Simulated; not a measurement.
This concerns the energy of one form of TaAl over another. The value is E(A) − E(B), in meV per atom.

A: TaAl (P4/mmm), 2 atoms in the cell; this is a structure built by hand that this text hasn't matched to a measured one, k-point mesh 16×16×12 on the run's own vectors.
```
CELL_PARAMETERS angstrom
      2.83534     0.00000     0.00000
      0.00000     2.83534     0.00000
      0.00000     0.00000     4.18330
ATOMIC_POSITIONS crystal
  Ta 0.00000 0.00000 0.00000
  Al 0.50000 0.50000 0.50000
```

B: TaAl (CsCl type, Pm-3m), 2 atoms in the cell; this is a structure built by hand that this text hasn't matched to a measured one, k-point mesh 16×16×16 on the run's own vectors.
```
CELL_PARAMETERS angstrom
      3.22560     0.00000     0.00000
      0.00000     3.22560     0.00000
      0.00000     0.00000     3.22560
ATOMIC_POSITIONS crystal
  Ta 0.00000 0.00000 0.00000
  Al 0.50000 0.50000 0.50000
```

Plane-wave PAW calculations with the program, its default PAW set, cutoff 500 eV. The structures are at rest with PBE; other levels are single points on them. Neutral cells; Fermi-Dirac smearing of at most 0.10 eV in the solids, energies taken to zero width. The lattices are those relaxed with PBE, so at other levels the solids can be strained. A dispersion term (D3(BJ), or D4 for r2SCAN) was computed beside these levels and is taken off wherever the name lacks it. Static lattices, no vibrational contributions. The runs are scalar-relativistic, without spin-orbit coupling. No phonons were computed, so the higher form may be unstable once its symmetry is let go.

Problem. What value does r2SCAN give?

Solution. -348 meV/atom for A less B, so TaAl (P4/mmm) (A) lies lower.
